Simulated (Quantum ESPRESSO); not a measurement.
Density of states of LiTaO3 (R3c, 10 atoms in the cell).

```xyz
10
Lattice="2.5508 1.4727 4.5764 -2.5508 1.4727 4.5764 0.0000 -2.9454 4.5764" Properties=species:S:1:pos:R:3 pbc="T T T"
Li     0.0000     0.0000     9.8409
Li     0.0000     0.0000     2.9762
Ta     0.0000     0.0000     0.0075
Ta     0.0000     0.0000     6.8721
O      0.9944     1.3176     5.9241
O     -1.6383     0.2024     5.9241
O      0.6439    -1.5200     5.9241
O     -0.6439     1.4254     8.2123
O      1.5564    -0.1551     8.2123
O     -0.9125    -1.2703     8.2123
```

Computed with PBE, GBRV 1.5 ultrasoft (PBE) pseudopotentials (plane waves; Quantum ESPRESSO 7.5).

SCF settings: ecutwfc = 40 Ry; ecutrho = 320 Ry; occupations = fixed; potentials = {Li: li_pbe_v1.4.uspp.F.UPF, Ta: ta_pbe_v1.uspp.F.UPF, O: o_pbe_v1.2.uspp.F.UPF}; K_POINTS = automatic 5 5 5 0 0 0; nbnd = 38; conv_thr = 1e-11 Ry; mixing_beta = 0.3. Keys of the DOS step: nscf.calculation = nscf; nscf.nbnd = 45; nscf.startingwfc = random; nscf.diago_thr_init = 1e-06; nscf.diagonalization = cg; nscf.K_POINTS = automatic 9 9 9 0 0 0; dos.x.fildos = dos.dat; dos.x.Emin = -15 eV; dos.x.Emax = 30 eV; dos.x.DeltaE = 0.05 eV; dos.x.ngauss = 0; dos.x.degauss = 0.00147 Ry.

The starting cell comes from a database of computed structures (which also holds hypothetical and non-ambient phases and stackings), without a prior relaxation at this level. Its lattice was rescaled by a random factor within 2.5 % of one. Spin-orbit coupling is off.

Total DOS (both spins), as means of the tabulated values in each energy bin; the zero is the program's Fermi level or highest filled level, and the curve is cut to this window:

```
E (eV) | states/eV/cell
    -7.75 |  0.00
    -7.25 |  0.00
    -6.75 |  0.00
    -6.25 |  0.00
    -5.75 |  0.00
    -5.25 |  0.00
    -4.75 | ################### 7.16
    -4.25 | ################### 7.44
    -3.75 | ############### 5.95
    -3.25 | ################## 6.80
    -2.75 | ############## 5.35
    -2.25 | ################## 7.00
    -1.75 | ################# 6.63
    -1.25 | #################### 7.62
    -0.75 | ############################## 11.6
    -0.25 | ########################### 10.4
     0.25 |  0.00
     0.75 |  0.00
     1.25 |  0.00
     1.75 |  0.00
     2.25 |  0.00
     2.75 |  0.00
     3.25 |  0.00
     3.75 |  0.00
     4.25 | ######### 3.51
     4.75 | ############## 5.48
     5.25 | ########## 3.80
     5.75 | ############### 5.66
```

The gap on the 9 × 9 × 9 mesh of the DOS step is 3.99 eV. The Gaussian broadening is narrower than the energy step of the DOS, so the bin heights carry sampling noise, and small differences between neighbouring bins mean little.
